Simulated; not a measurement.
# Al4C3 (R-3m, No. 166)

All values below come from LDA (plane waves, PAW).

Run with plane-wave cutoff 520 eV, 12×12×12 k mesh, Fermi–Dirac smearing 0.01 eV, scalar-relativistic PAW data made under PBE.

Cell (relaxed at this level):

```xyz
7
Lattice="8.3126 -1.6559 -0.0030 8.3126 1.6559 -0.0030 7.9837 0.0000 2.8462" Properties=species:S:1:pos:R:3 pbc="T T T"
Al     3.1997     0.0000     0.3693
Al    21.4091     0.0000     2.4709
Al     7.2236     0.0000     0.8337
Al    17.3852     0.0000     2.0065
C      5.3321     0.0000     0.6154
C     19.2768     0.0000     2.2248
C      0.0000     0.0000     0.0000
```

| Item | Result |
|---|---|
| bulk modulus B0 | 173 GPa |
| band gap | 1.31 eV (indirect) |
| smallest direct gap on the k points sampled | 2.00 eV |
| Γ–Γ gap | 3.29 eV |
| pressure derivative B′ of the bulk modulus | 3.9 |

Note: the bulk modulus comes from volumes at which shape and atoms were relaxed.

Computed values are for the static lattice.

It cost very roughly 9 core-minutes of CPU time.

The program is a code for electronic structure.
